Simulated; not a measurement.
Take YN in the rock salt structure (space group Fm-3m, No. 225; a = 4.896 Å) as the base. Axes: x, y, z lie along the cube axes.

The values are results of r2SCAN (plane waves to 500 eV, PAW, without spin-orbit coupling), not measurements.

Before the change:

The valence-band top at Γ is 0.00, 0.00, 0.00 eV and the valley order is X along ⟨100⟩ 0.58 eV.

The change: tensor shear ε_xy = +1.14 % (engineering shear γ = 0.0228); the atoms relax in the strained cell.

### Question
Predict the new valence-band top at Γ.

### Answer
The valence-band top at Γ (three highest levels, from the VBM) changes from 0.00, 0.00, 0.00 eV to 0.00, -0.05, -0.10 eV.

### Question
Predict the new valley order.

### Answer
The valley order (the lowest conduction-band minima on the path, energy above the VBM, named in the base's zone) becomes X along [001] 0.52 eV; X along [100] 0.53 eV (base: X along ⟨100⟩ 0.58 eV).

### Question
What happens to the energy relative to the base?

### Answer
The energy grows by 3.1 meV/atom.

The levels and masses belong to the bands next to the band gap. Stability against distortions was not tested.

The program is a first-principles code.
